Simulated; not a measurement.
Start from Sn (space group I4_1/amd, No. 141).

```
CELL_PARAMETERS angstrom
     -2.91645     2.91645     1.57904
      2.91645    -2.91645     1.57904
      2.91645     2.91645    -1.57904
ATOMIC_POSITIONS crystal
  Sn 0.75000 0.25000 0.50000
  Sn 0.00000 0.00000 0.00000
```

The values are results of PBEsol/PAW, no spin-orbit coupling, not measurements.

One change was made to it. Results:

```json
[
 {"quantity": "band gap", "base": "zero", "after": "4.03 eV"},
 {"quantity": "shortest interatomic distance", "base": "3.021 Å", "after": "1.539 Å"},
 {"quantity": "density", "base": "7.34 g/cm³", "after": "3.55 g/cm³"}
]
```

Q: What was done to the base?
(A) Sn → Cd
(B) Sn → V
(C) Sn → C

A: C, Sn → C. For comparison, the band gap in the other runs: Sn → V gives zero; Sn → Cd gives zero.

Stability against distortions was not tested. As relaxed here, V and Cd are hypothetical phases, not in the database extracts checked. Seeded moments were not kept for Sn → V. The final runs are not spin-polarised. C (to Fd-3m) changed shape or symmetry markedly on relaxing and may have left the parent's structure type.
